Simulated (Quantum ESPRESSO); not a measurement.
# Worked example: self-consistent single point of Ta₂Pt₃S₈ (Pbam, 26 atoms in the cell) in Quantum ESPRESSO

Method of the run: PBEsol, SSSP 1.1.2 efficiency (PBE) pseudopotentials (plane waves; Quantum ESPRESSO 7.5).

Input as run:

```fortran
&CONTROL
    calculation = 'scf'
    prefix = 'pwscf'
    outdir = './out'
    pseudo_dir = './'
    tprnfor = .true.
    tstress = .true.
/
&SYSTEM
    ibrav = 8
    A = 10.354050000
    B = 14.332515000
    C = 3.389843000
    nat = 26
    ntyp = 3
    ecutwfc = 40
    ecutrho = 320
    occupations = 'fixed'
    nbnd = 124
    input_dft = 'pbesol'
/
&ELECTRONS
    conv_thr = 1.0d-10
    mixing_beta = 0.3
/
ATOMIC_SPECIES
Ta   180.9479  Ta_pbe_v1.uspp.F.UPF
Pt   195.0840  pt_pbe_v1.4.uspp.F.UPF
S     32.0600  s_pbe_v1.4.uspp.F.UPF
ATOMIC_POSITIONS {crystal}
Ta    0.200850000    0.122840000    0.500000000
Ta    0.799150000    0.877160000    0.500000000
Ta    0.700850000    0.377160000    0.500000000
Ta    0.299150000    0.622840000    0.500000000
Pt    0.861370000    0.276260000    0.000000000
Pt    0.138630000    0.723740000    0.000000000
Pt    0.361370000    0.223740000    0.000000000
Pt    0.638630000    0.776260000    0.000000000
Pt    0.500000000    0.500000000    0.000000000
Pt    0.000000000    0.000000000    0.000000000
S     0.067380000    0.626930000    0.500000000
S     0.932620000    0.373070000    0.500000000
S     0.567380000    0.873070000    0.500000000
S     0.432620000    0.126930000    0.500000000
S     0.221360000    0.000620000    0.000000000
S     0.778640000    0.999380000    0.000000000
S     0.721360000    0.499380000    0.000000000
S     0.278640000    0.500620000    0.000000000
S     0.466270000    0.657060000    0.000000000
S     0.533730000    0.342940000    0.000000000
S     0.966270000    0.842940000    0.000000000
S     0.033730000    0.157060000    0.000000000
S     0.738830000    0.212010000    0.500000000
S     0.261170000    0.787990000    0.500000000
S     0.238830000    0.287990000    0.500000000
S     0.761170000    0.712010000    0.500000000
K_POINTS {automatic}
2 1 4  0 0 0
```

Output, abridged:

```
     G-vector sticks info
     --------------------
     sticks:   dense  smooth     PW     G-vecs:    dense   smooth      PW
     Sum       13489    6751   1977               328153   115971   18265

     bravais-lattice index     =            8
     lattice parameter (alat)  =      19.5663  a.u.
     unit-cell volume          =    3394.7582 (a.u.)^3
     number of atoms/cell      =           26
     number of atomic types    =            3
     number of electrons       =       244.00
     number of Kohn-Sham states=          124
     kinetic-energy cutoff     =      40.0000  Ry
     charge density cutoff     =     320.0000  Ry
     scf convergence threshold =      1.0E-10
     mixing beta               =       0.3000
     number of iterations used =            8  plain     mixing
     Exchange-correlation= PBESOL
                           (   1   4  10   8   0   0   0)

     crystal axes: (cart. coord. in units of alat)
               a(1) = (   1.000000   0.000000   0.000000 )
               a(2) = (   0.000000   1.384242   0.000000 )
               a(3) = (   0.000000   0.000000   0.327393 )

     reciprocal axes: (cart. coord. in units 2 pi/alat)
               b(1) = (  1.000000  0.000000  0.000000 )
               b(2) = (  0.000000  0.722417  0.000000 )
               b(3) = (  0.000000  0.000000  3.054433 )

     ./Ta_pbe_v1.uspp.F.UPF
     Pseudo is Ultrasoft + core correction, Zval = 13.0
     Using radial grid of  921 points,  7 beta functions with:
     Q(r) pseudized with  6 coefficients,  rinner =    1.300   1.300   1.300
                                                       1.300   1.300   1.300
                                                       1.300

     ./pt_pbe_v1.4.uspp.F.UPF
     Pseudo is Ultrasoft + core correction, Zval = 16.0
     Using radial grid of  985 points,  6 beta functions with:
     Q(r) pseudized with  8 coefficients,  rinner =    1.300   1.300   1.300
   [... lines left out ...]
   [... 15 lines left out ...]
        22        S      tau(  22) = (   0.0337300   0.2174091   0.0000000  )
        23        S      tau(  23) = (   0.7388300   0.2934732   0.1636965  )
        24        S      tau(  24) = (   0.2611700   1.0907692   0.1636965  )
        25        S      tau(  25) = (   0.2388300   0.3986480   0.1636965  )
        26        S      tau(  26) = (   0.7611700   0.9855944   0.1636965  )

     number of k points=     6
                       cart. coord. in units 2pi/alat
        k(    1) = (   0.0000000   0.0000000   0.0000000), wk =   0.2500000
        k(    2) = (   0.0000000   0.0000000   0.7636084), wk =   0.5000000
        k(    3) = (   0.0000000   0.0000000  -1.5272167), wk =   0.2500000
        k(    4) = (  -0.5000000   0.0000000   0.0000000), wk =   0.2500000
        k(    5) = (  -0.5000000   0.0000000   0.7636084), wk =   0.5000000
        k(    6) = (  -0.5000000   0.0000000  -1.5272167), wk =   0.2500000

     Dense  grid:   328153 G-vectors     FFT dimensions: ( 120, 160,  40)

     Smooth grid:   115971 G-vectors     FFT dimensions: (  80, 120,  25)

     Initial potential from superposition of free atoms

     starting charge     240.9949, renormalised to     244.0000

     negative rho (up, down):  1.506E+00 0.000E+00
     Self-consistent Calculation

     iteration #  1     ecut=    40.00 Ry     beta= 0.30
     Davidson diagonalization with overlap
     ethr =  1.00E-02,  avg # of iterations =  2.0

     negative rho (up, down):  1.460E+00 0.000E+00

     total energy              =   -2210.37921140 Ry
     estimated scf accuracy    <      11.26648225 Ry

     iteration #  2     ecut=    40.00 Ry     beta= 0.30
     Davidson diagonalization with overlap
     ethr =  4.62E-03,  avg # of iterations =  3.0

     negative rho (up, down):  1.458E+00 0.000E+00

     total energy              =   -2213.20366958 Ry
     estimated scf accuracy    <       2.08022082 Ry

     iteration #  3     ecut=    40.00 Ry     beta= 0.30
     Davidson diagonalization with overlap
     ethr =  8.53E-04,  avg # of iterations =  2.5

     negative rho (up, down):  1.455E+00 0.000E+00

     total energy              =   -2213.22757616 Ry
     estimated scf accuracy    <       0.46739799 Ry

   [... 19 blocks of this kind left out ...]

     iteration # 23     ecut=    40.00 Ry     beta= 0.30
     Davidson diagonalization with overlap
     ethr =  1.57E-13,  avg # of iterations =  5.5

     negative rho (up, down):  1.448E+00 0.000E+00

     total energy              =   -2213.34550573 Ry
     estimated scf accuracy    <          1.7E-10 Ry

     iteration # 24     ecut=    40.00 Ry     beta= 0.30
     Davidson diagonalization with overlap
     ethr =  1.00E-13,  avg # of iterations =  1.5

     negative rho (up, down):  1.448E+00 0.000E+00
     End of self-consistent calculation

          k = 0.0000 0.0000 0.0000 ( 14593 PWs)   bands (ev):

   -57.8274 -57.8274 -57.8273 -57.8273 -43.2524 -43.2524 -43.2524 -43.2524
   -43.1933 -43.1933 -43.1933 -43.1933 -42.9320 -42.9320 -42.9320 -42.9320
   -42.9102 -42.9102 -42.7487 -42.7486 -42.0939 -42.0939 -24.5978 -24.5974
   -24.5965 -24.5963 -24.3632 -24.3630 -24.3629 -24.3628 -24.3509 -24.3507
   -24.3506 -24.3505  -4.9476  -4.6587  -4.5316  -4.3453  -4.0651  -3.7170
    -3.6324  -3.3682  -2.9874  -2.8488  -2.7674  -2.7483  -2.6272  -2.5631
    -2.5255  -2.3641   2.8315   2.8981   3.0986   3.3078   3.3203   3.3243
     3.6070   3.7380   3.8830   3.8885   3.9104   3.9137   4.1601   4.3641
     4.4113   4.5155   4.5439   5.0393   5.1435   5.2293   5.2878   5.3510
     5.4827   5.5641   5.5676   5.6712   5.6769   6.0727   6.1357   6.2957
     6.3761   6.4150   6.4387   6.4958   6.6203   6.6678   6.7756   6.8410
     6.9378   7.0056   7.2527   7.2727   7.3402   7.3862   7.3900   7.6656
     7.7300   7.7742   7.8122   7.8932   7.9777   8.1423   8.1632   8.4390
     8.5024   8.5061   8.5379   8.5542   8.7285   8.7415   8.9099   8.9387
     9.0407   9.1279   9.1718   9.1838   9.4899   9.6315   9.7062   9.7433
     9.9324  10.0196  10.8186  11.4152

          k = 0.0000 0.0000 0.7636 ( 14517 PWs)   bands (ev):

   -57.8245 -57.8245 -57.8245 -57.8245 -43.2674 -43.2674 -43.2674 -43.2674
   -43.1916 -43.1916 -43.1916 -43.1916 -42.9310 -42.9310 -42.9310 -42.9310
   -42.9093 -42.9093 -42.7479 -42.7479 -42.1043 -42.1043 -24.5866 -24.5864
   -24.5861 -24.5860 -24.4464 -24.4463 -24.4461 -24.4460 -24.3497 -24.3497
   -24.3497 -24.3497  -4.3799  -4.0889  -4.0391  -3.7415  -3.5767  -3.3851
    -3.2966  -3.0570  -2.9626  -2.8618  -2.7541  -2.7491  -2.6939  -2.6566
    -2.3964  -2.3849   3.1077   3.2408   3.6946   3.7537   3.7935   3.8537
     3.8617   3.9433   3.9724   3.9859   4.0821   4.1363   4.1417   4.2820
     4.3401   4.6638   4.6802   4.7016   4.7899   4.8122   4.9707   5.0149
     5.0629   5.2916   5.4680   5.4724   5.4822   5.5125   5.6530   5.8569
     5.8766   5.9417   5.9579   6.0398   6.2753   6.4270   6.4779   6.5271
   [... lines left out ...]
     highest occupied, lowest unoccupied level (ev):    10.0196   10.6119
!    total energy              =   -2213.34550573 Ry
   [... lines left out ...]

     negative rho (up, down):  1.448E+00 0.000E+00

     Forces acting on atoms (cartesian axes, Ry/au):

     atom    1 type  1   force =    -0.02051865   -0.01396857    0.00000000
     atom    2 type  1   force =     0.02051865    0.01396857    0.00000000
     atom    3 type  1   force =    -0.02051865    0.01396857   -0.00000000
     atom    4 type  1   force =     0.02051865   -0.01396857    0.00000000
     atom    5 type  2   force =     0.01942628   -0.01729334    0.00000000
     atom    6 type  2   force =    -0.01942628    0.01729334    0.00000000
   [... 15 lines left out ...]
     atom   22 type  3   force =    -0.01512473    0.02767252    0.00000000
     atom   23 type  3   force =    -0.02167734   -0.04038249    0.00000000
     atom   24 type  3   force =     0.02167734    0.04038249    0.00000000
     atom   25 type  3   force =    -0.02167734    0.04038249   -0.00000000
     atom   26 type  3   force =     0.02167734   -0.04038249    0.00000000

     Total force =     0.175058     Total SCF correction =     0.000041

     negative rho (up, down):  1.448E+00 0.000E+00
          total   stress  (Ry/bohr**3)                   (kbar)     P=       63.89
   0.00041419   0.00000000   0.00000000           60.93        0.00        0.00
   0.00000000   0.00043648   0.00000000            0.00       64.21        0.00
   0.00000000   0.00000000   0.00045229            0.00        0.00       66.53

   JOB DONE.
```

The run converged in 24 iterations.

The starting cell comes from a database of computed structures (which also holds hypothetical and non-ambient phases and stackings), without a prior relaxation at this level. Its lattice was rescaled by a random factor within 2.5 % of one. Spin-orbit coupling is off. With a pressure of about 6 GPa the cell is away from its equilibrium volume at this level. Forces in this geometry exceed 1 eV/Å.

Cost on one core of a shared machine: roughly 30 min.
